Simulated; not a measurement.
System: Cs vacancy in CsCl (Pm-3m) (charge state -1). Level of theory: PBE, PAW (plane waves to 420 eV).

Settings: 54 host sites, the relaxed PBE lattice, the Γ point alone, smearing 0.01 eV, spin-restricted, no image-charge correction. No zero-point or tunnelling terms. Spin-orbit coupling is left out. The charge state is imposed; whether it is stable for some Fermi level was not computed. Forms of the defect that were not tried may lie lower.

Barriers: single points on a 2×2×2 k-point mesh shifted by half a step at the bands' geometries.

The step: a nearby Cs atom hops onto the vacant site. Atoms about the jump, Cartesian Å from the middle of the jump, before and after:

| atom | x0 | y0 | z0 | x1 | y1 | z1 |
|---|---|---|---|---|---|---|
| Cs1 | 1.86 | 0.00 | 0.00 | -1.86 | 0.00 | 0.00 |

Question: Where do these atoms stand at the saddle point, and how high is it?

Answer: 
```json
[
 {"atom": "Cs1", "x": "0.00", "y": "0.00", "z": "0.01"}
]
```
It lies 0.30 eV above the start and 0.30 eV above the end. The saddle point's order was not checked, and it lies on a symmetry element of the cell, where a band can be held.
